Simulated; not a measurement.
## GaP, response to strain

The parent structure is GaP in the zinc blende structure (space group F-43m, No. 216; a = 5.4513 Å). Axes: x, y, z lie along the cube axes.

Strains are applied to the cell and any free atomic positions relax.

Method: r2SCAN, no spin-orbit coupling.

```json
[
 {"case": "base", "band gap": "1.85 eV", "hole mass": "–", "electron mass": "1.1 mₑ along k, 0.23 mₑ across (off the special points)", "shortest interatomic distance": "2.360 Å"},
 {"case": "uniaxial strain ε_zz = −3.00 %", "band gap": "1.49 eV", "hole mass": "0.14 mₑ along z, 0.34 mₑ across (at Γ)", "electron mass": "0.97 mₑ along k, 0.23 mₑ across (off the special points)", "shortest interatomic distance": "2.337 Å"},
 {"case": "uniaxial strain ε_zz = −2.50 %", "band gap": "1.55 eV", "hole mass": "0.14 mₑ along z, 0.34 mₑ across (at Γ)", "electron mass": "0.98 mₑ along k, 0.23 mₑ across (off the special points)", "shortest interatomic distance": "2.341 Å"},
 {"case": "uniaxial strain ε_zz = −2.00 %", "band gap": "1.61 eV", "hole mass": "0.13 mₑ along z, 0.35 mₑ across (at Γ)", "electron mass": "1.00 mₑ along k, 0.23 mₑ across (off the special points)", "shortest interatomic distance": "2.345 Å"},
 {"case": "uniaxial strain ε_zz = −1.50 %", "band gap": "1.67 eV", "hole mass": "0.13 mₑ along z, 0.35 mₑ across (at Γ)", "electron mass": "1.0 mₑ along k, 0.23 mₑ across (off the special points)", "shortest interatomic distance": "2.349 Å"},
 {"case": "uniaxial strain ε_zz = −1.00 %", "band gap": "1.73 eV", "hole mass": "0.13 mₑ along z, 0.36 mₑ across (at Γ)", "electron mass": "1.0 mₑ along k, 0.23 mₑ across (off the special points)", "shortest interatomic distance": "2.353 Å"},
 {"case": "uniaxial strain ε_zz = −0.50 %", "band gap": "[?]", "hole mass": "–", "electron mass": "1.0 mₑ along k, 0.23 mₑ across (off the special points)", "shortest interatomic distance": "[?]"}
]
```

Complete the table.


- uniaxial strain ε_zz = −0.50 %, band gap: 1.79 eV
- uniaxial strain ε_zz = −0.50 %, shortest interatomic distance: 2.357 Å

Masses are band curvatures over ±0.01 Å⁻¹ around the edge. Along k means along the line from Γ to the band edge. Stability against distortions was not tested. k-point labels follow each cell's own Brillouin zone.
